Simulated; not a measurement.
## Cohesive energy of CsCl-type AlPd (cell taken from a computed entry) at several levels of theory

No measured value is used here.

```csv
level (code),value (eV/atom),cell (Å³/atom)
LDA,5.46,13.72
PBE,4.44,14.55
PBEsol,5.02,14.08
PBE-D3(BJ),4.96,14.01
r²SCAN,4.73,14.21
r²SCAN+rVV10,4.97,14.10
```

Free atoms are spin-polarised, in the lowest state found; at levels without +SOC their spin–orbit coupling is left out.  LDA, PBE, PBEsol, PBE-D3(BJ), r²SCAN, r²SCAN+rVV10: the relaxation could not lower the start's symmetry, so the cell can be a saddle point above a distorted one. Each level is taken at its own relaxed cell. Cutoffs differ between the levels. The program's density-functional and Hartree–Fock values are scalar-relativistic unless marked +SOC, with PAW data made under PBE.

The program is a code for electronic structure.
